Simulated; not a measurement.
# ZrO$_{2}$ (space group Pca2_1, No. 29)

```
CELL_PARAMETERS angstrom
      5.25663     0.00000     0.00000
      0.00000     5.05013     0.00000
      0.00000     0.00000     5.07040
ATOMIC_POSITIONS crystal
  Zr 0.03136 0.26723 0.24730
  Zr 0.96864 0.73277 0.74730
  Zr 0.53136 0.73277 0.24730
  Zr 0.46864 0.26723 0.74730
  O  0.36719 0.07007 0.10870
  O  0.63281 0.92993 0.60870
  O  0.86719 0.92993 0.10870
  O  0.13281 0.07007 0.60870
  O  0.23208 0.53820 0.99999
  O  0.76792 0.46180 0.49999
  O  0.73208 0.46180 0.99999
  O  0.26792 0.53820 0.49999
```

Computed with PBEsol, scalar-relativistic without spin-orbit coupling. k-mesh 5×5×5 (Γ-centred); smearing 0.05 eV (Fermi–Dirac).

- Volume per atom: 11.22 Å³
- Density: 6.08 g/cm³
- Band gap: 3.86 eV, indirect, Γ → mesh point (0.2, 0.4, 0.4)
- Total energy: -1751.906 eV/atom (σ→0; compares only within this code and set-up)

Stability against distortions was not tested. This is not the structure that ZrO2 has at room temperature and ambient pressure.
